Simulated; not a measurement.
A stack in vacuum: 2 layers of PtTe2, started at antiparallel, no shift (PtTe2 octahedral (1T); facing Te atop Te, which symmetry holds and which is mostly a maximum against sliding).

Values marked by level come from PBE+D3(BJ) (plane waves to 420 eV, PAW); PBE (plane waves to 420 eV, PAW); r2SCAN (plane waves to 500 eV, PAW). Geometries and values that name no level are of the first. Spin–orbit coupling is left out; with elements this heavy it can move edges by tenths of an eV. Its k-point mesh 12×12×1, Fermi–Dirac width 0.05 eV. A dipole correction is on.

Question: Predict its spacing and binding.

Answer: 
| Quantity | Value |
|---|---|
| gap between facing atomic planes | 3.90 Å |
| step of the vacuum level across the stack (top less bottom) | 0.00 eV |
| interaction energy of the frozen layers | -17.1 meV/Å² |
| interaction energy without the D3 term at this geometry | +3.4 meV/Å² |
| interaction energy at r2SCAN, without a dispersion term, at this geometry | +2.0 meV/Å² |
| spacing and interaction energy when relaxed at plain PBE (a flat surface, so the spacing is loose) | 5.0 Å and -0.5 meV/Å² |
| work functions of the lower and upper faces | 4.36 and 4.36 eV |
